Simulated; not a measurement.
We look at the energy of cell A over Co (hcp) and Si (diamond). Reaction: Co (hcp) + 18 Si (diamond) → cell A. The sign is products less reactants. The value is per atom of the right-hand side.

Cell A: a periodic stack of composition CoSi18, 2.51 g/cm³, strained in plane, with a, b and their angle held at those of Si (diamond, Fd-3m); spin state with PBE: no moments, k-point mesh 9×9×1.
```
CELL_PARAMETERS angstrom
      3.86787     0.00000     0.00000
     -1.93393     3.34967    -0.00012
      0.00000     2.23208    28.77455
ATOMIC_POSITIONS crystal
  Si 0.00164 0.00327 0.99494
  Si 0.32595 0.65190 0.02201
  Si 0.29852 0.59703 0.10433
  Si 0.62273 0.24545 0.13172
  Si 0.59529 0.19058 0.21404
  Si 0.91950 0.83901 0.24145
  Si 0.89207 0.78415 0.32376
  Si 0.21627 0.43254 0.35120
  Si 0.18883 0.37765 0.43351
  Si 0.51302 0.02604 0.46095
  Si 0.48559 0.97119 0.54327
  Si 0.80981 0.61961 0.57067
  Si 0.78237 0.56474 0.65300
  Si 0.10658 0.21316 0.68038
  Si 0.07915 0.15830 0.76270
  Si 0.40346 0.80692 0.78977
  Si 0.37580 0.75160 0.87260
  Co 0.70255 0.40510 0.89236
  Si 0.02929 0.05859 0.91211
```

Reference: Co (hcp, P6₃/mmc), 2 atoms in the cell; spin state with PBE: parallel moments, net moment 3.2 μB a cell, k-point mesh 30×30×16 on the run's own vectors. Conventional cell: a = b = 2.493 Å, c = 4.037 Å, α = β = 90.00°, γ = 120.00°.

Reference: Si (diamond, Fd-3m), 2 atoms in the cell, a perfect crystal on lattice vectors that match the other cells', k-point mesh 9×9×9 on the run's own vectors.

All numbers come from an electronic-structure code, plane waves with PAW, the program's default PAW set, cutoff 420 eV. The structures are at rest with PBE, within the held lattices. Neutral cells; Fermi-Dirac smearing of at most 0.10 eV in the solids, energies taken to zero width. A dispersion term (D3(BJ), or D4 for r2SCAN) was computed beside these levels and is taken off wherever the name lacks it. No zero-point or thermal terms. The structures are the rest points that the relaxations reached, not proven lowest. Spin states are those reached from the starting moments, not proven ground states. No correction for cell size.

Task: Predict the value from PBE.

Result: 3 meV/atom, for Co (hcp) + 18 Si (diamond) → cell A.
